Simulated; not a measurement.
**Worked sum: energy of one form of CsZnH3 over another**

Subject: the energy of one form of CsZnH3 over another. The value is E(A) − E(B), in meV per atom.

A: CsZnH3 (cubic perovskite, Pm-3m), 5 atoms in the cell; this is a structure built by hand that this text hasn't matched to a measured one.
```
CELL_PARAMETERS angstrom
      4.11983     0.00000     0.00000
      0.00000     4.11983     0.00000
      0.00000     0.00000     4.11983
ATOMIC_POSITIONS crystal
  Cs 0.00000 0.00000 0.00000
  Zn 0.50000 0.50000 0.50000
  H  0.50000 0.50000 0.00000
  H  0.50000 0.00000 0.50000
  H  0.00000 0.50000 0.50000
```

B: CsZnH3 (P4/mbm), 20 atoms in the cell; this is a structure built by hand that this text hasn't matched to a measured one.
```yaml
crystal:
  lattice:
    - [0.00000, 0.00000, 6.22611]
    - [6.22550, 0.00000, 0.00000]
    - [0.00000, 8.40732, 0.00000]
  atoms:
    - { symbol: Cs, position: [0.00007, 0.00002, 0.25000] }
    - { symbol: Cs, position: [0.99993, 0.99998, 0.75000] }
    - { symbol: Cs, position: [0.50007, 0.49998, 0.75000] }
    - { symbol: Cs, position: [0.49993, 0.50002, 0.25000] }
    - { symbol: Zn, position: [0.00000, 0.50000, 0.50000] }
    - { symbol: Zn, position: [0.50000, 0.00000, 0.50000] }
    - { symbol: Zn, position: [0.50000, 0.00000, 0.00000] }
    - { symbol: Zn, position: [0.00000, 0.50000, 0.00000] }
    - { symbol: H, position: [0.31449, 0.81456, 0.00002] }
    - { symbol: H, position: [0.68551, 0.18544, 0.99998] }
    - { symbol: H, position: [0.81449, 0.68544, 0.99998] }
    - { symbol: H, position: [0.18551, 0.31456, 0.00002] }
    - { symbol: H, position: [0.18551, 0.31456, 0.49998] }
    - { symbol: H, position: [0.81449, 0.68544, 0.50002] }
    - { symbol: H, position: [0.68551, 0.18544, 0.50002] }
    - { symbol: H, position: [0.31449, 0.81456, 0.49998] }
    - { symbol: H, position: [0.50009, 0.99996, 0.25000] }
    - { symbol: H, position: [0.49991, 0.00004, 0.75000] }
    - { symbol: H, position: [0.00009, 0.50004, 0.75000] }
    - { symbol: H, position: [0.99991, 0.49996, 0.25000] }
```

Method: PAW, neutral cells at 0 K with nuclei at rest, on structures from PBE. The program runs with its default PAW set. Other levels take these structures, unless marked own geometry. Larger cells are relaxed on a coarser mesh till forces fall under 0.03 eV/Å, which some starts already meet. A dispersion term (D3(BJ), or D4 for r2SCAN) was computed beside these levels and is taken off wherever the name lacks it. The runs are scalar-relativistic, without spin-orbit coupling. No phonons were computed, so the higher form may be unstable once its symmetry is let go.

Total energies of the cells in eV, at zero smearing width. They compare only within one column; the weights balance every element.

| cell | atoms | weight | PBE | r2SCAN (own geometry) |
|---|---|---|---|---|
| A: CsZnH3 (cubic perovskite) | 5 | +4 | -9037.06498 | -9059.40107 |
| B: CsZnH3 (P4/mbm) | 20 | −1 | -36149.88468 | -36239.37141 |

PBE: 4 × (-9037.06498) − (-36149.88468) = 1.625 eV; dividing by 20 atoms gives 81 meV/atom.

r2SCAN (own geometry): 4 × (-9059.40107) − (-36239.37141) = 1.767 eV; dividing by 20 atoms gives 88 meV/atom.

What follows from the PBE value: Against the thermal energy at 300 K, k_BT = 25.9 meV, the difference of 81.2 meV per atom is 3.1 k_BT. To turn the order at 1000 K, where k_BT = 86.2 meV, the higher one would need 0.94 k_B per atom more entropy.
